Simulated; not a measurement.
# hcp Ti (0 0 1) on silicon (1 1 1), Sb on 2 of 4 substrate sites at each interface (film strained to the substrate, faces as cut)

A periodic stack without vacuum, hcp Ti (0 0 1) on silicon (1 1 1), Sb on 2 of 4 substrate sites at each interface (film strained to the substrate, faces as cut): substrate slab Sb4Si36, film Ti28, surface cells [[0, -2], [2, -2]] and [[-3, -1], [-2, -3]], film strained by -0.5 and -0.5 %, faces Si/Si and Ti/Ti as cut (like faces can put a slab off its formula).

The start was prepared with a machine-learned potential, and the result is one local minimum, with the in-plane cell held and forces under 0.04 eV/Å; the film can end far from its bulk form.

Computed with PBE (plane waves to 420 eV, PAW). Spin–orbit coupling is left out; the runs are not spin-polarised. Its k-point mesh 4×4×1, Fermi–Dirac width 0.05 eV.

interface area: 51.8 Å²
period: 26.03 Å
gaps between the outermost planes at the two interfaces: 1.63 and 1.77 Å
Sb–Ti contacts across the interfaces within 1.22 times the sum of covalent radii: 19, mean 2.98 Å
Si–Ti contacts across the interfaces within 1.22 times the sum of covalent radii: 15, mean 2.72 Å
hole barrier (PBE): 0.38 eV
electron barrier (PBE): 0.23 eV

```
CELL_PARAMETERS angstrom
      7.73566     0.00001    -0.03660
      3.86783     6.69936    -0.01560
     -0.76905     1.12771    26.03378
ATOMIC_POSITIONS crystal
  Sb 0.28288 0.15239 0.03493
  Sb 0.75980 0.15083 0.03372
  Si 0.28423 0.64168 0.03113
  Si 0.63542 0.58681 0.03295
  Si 0.26619 0.10814 0.13152
  Si 0.76278 0.10406 0.13135
  Si 0.26303 0.60743 0.12139
  Si 0.74640 0.59985 0.11989
  Si 0.93138 0.75650 0.15039
  Si 0.43166 0.76548 0.15690
  Si 0.93270 0.27123 0.15744
  Si 0.43260 0.27633 0.15857
  Si 0.95002 0.74985 0.24358
  Si 0.45013 0.75573 0.24748
  Si 0.95314 0.25490 0.24808
  Si 0.45257 0.25735 0.24888
  Si 0.62559 0.41825 0.27771
  Si 0.12466 0.41668 0.27838
  Si 0.62560 0.91562 0.27686
  Si 0.12104 0.91374 0.27617
  Si 0.64272 0.40128 0.36774
  Si 0.14248 0.40036 0.36936
  Si 0.64327 0.90000 0.36842
  Si 0.14097 0.89969 0.36775
  Si 0.31514 0.06026 0.39899
  Si 0.81400 0.06459 0.39818
  Si 0.31729 0.56142 0.39842
  Si 0.81394 0.56114 0.39892
  Si 0.33120 0.04950 0.49101
  Si 0.83058 0.05434 0.48888
  Si 0.33897 0.54069 0.48933
  Si 0.83441 0.53986 0.48985
  Si 0.00358 0.71143 0.51210
  Si 0.50586 0.70856 0.51935
  Si 0.00764 0.20546 0.52435
  Si 0.50880 0.20504 0.52273
  Sb 0.02372 0.69563 0.60894
  Sb 0.52719 0.68182 0.62027
  Si 0.01694 0.19896 0.61519
  Si 0.53248 0.18470 0.61305
  Ti 0.11385 0.86364 0.68756
  Ti 0.71234 0.92913 0.68521
  Ti 0.95968 0.50206 0.68422
  Ti 0.53036 0.67220 0.71820
  Ti 0.78289 0.25967 0.68736
  Ti 0.37214 0.42107 0.68272
  Ti 0.28825 0.09621 0.68438
  Ti 0.88493 0.99727 0.77860
  Ti 0.46395 0.12458 0.77084
  Ti 0.77096 0.71501 0.77928
  Ti 0.28000 0.89101 0.78506
  Ti 0.60490 0.39483 0.78695
  Ti 0.17941 0.57581 0.76927
  Ti 0.01468 0.29242 0.77330
  Ti 0.15910 0.75175 0.87140
  Ti 0.72401 0.92287 0.86893
  Ti 0.98264 0.48928 0.86886
  Ti 0.56394 0.66590 0.86560
  Ti 0.86332 0.18488 0.87330
  Ti 0.40577 0.33718 0.86348
  Ti 0.25932 0.07607 0.87715
  Ti 0.97516 0.91185 0.96048
  Ti 0.52327 0.09068 0.95532
  Ti 0.77872 0.68307 0.95551
  Ti 0.35705 0.82990 0.96319
  Ti 0.58581 0.41584 0.94883
  Ti 0.20225 0.48728 0.95320
  Ti 0.00161 0.26097 0.96132
```
